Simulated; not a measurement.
CdS: energy against strain

CdS (zinc blende, F-43m, 26.022 Å³/atom at rest, cube axes along x, y and z) under a strain ε along a cube axis (axis z), the other axes held. PBE in a plane-wave DFT program (PAW, default set), 420 eV, 10×10×10 Γ-centred mesh, Fermi-Dirac smearing 0.05 eV; ions are relaxed within the symmetry of each cell.

Here s stands for strain and y for E less E0.

```
strain (%)  E less E0 (meV/atom)
----------  --------------------
-1.50                       1.23
-1.00                       0.54
-0.50                       0.14
0.00                        0.00
0.50                        0.13
1.00                        0.53
1.50                        1.20
3.00                           ?
```

Q: Using a parabola, estimate the missing y at s = 3.00 from the other rows, showing the fit.

A: Least squares gives y = -0.001 - 0.0086·s + 0.5400·s². Residuals (row less fit): 0.003, -0.008, 0.002, 0.001, 0.000, 0.000, -0.001; standard error 0.004 (degrees of freedom: 4). Twice the quadratic coefficient over the volume, 2 × 0.5400 meV × 10⁴ × 0.1602 / 26.022 Å³, is the elastic constant C11 = 66 ± 0.2 GPa. At the withheld row, y = -0.001 - 0.0086 × 3.0 + 0.5400 × 3.0² = 4.833 meV/atom. The calculation gives 4.77 meV/atom, 0.063 meV/atom below the prediction (1.3 % of the range of y in the table). The row lies outside the fitted rows, so this is an extrapolation. The fitted rows scatter only by rounding.

One order more, fitted to all 13 runs of the series, follows each within 0.01, so the miss is the next term of a smooth law. CdS is here a metastable form; wurtzite is the usual one. Rows are the converged runs of the series near zero and its far end; series whose fitted rows scatter by over a few per cent of the range, as at a crossing or softening among them, aren't shown in this form. Most that stay on the fit to the last digits aren't either.
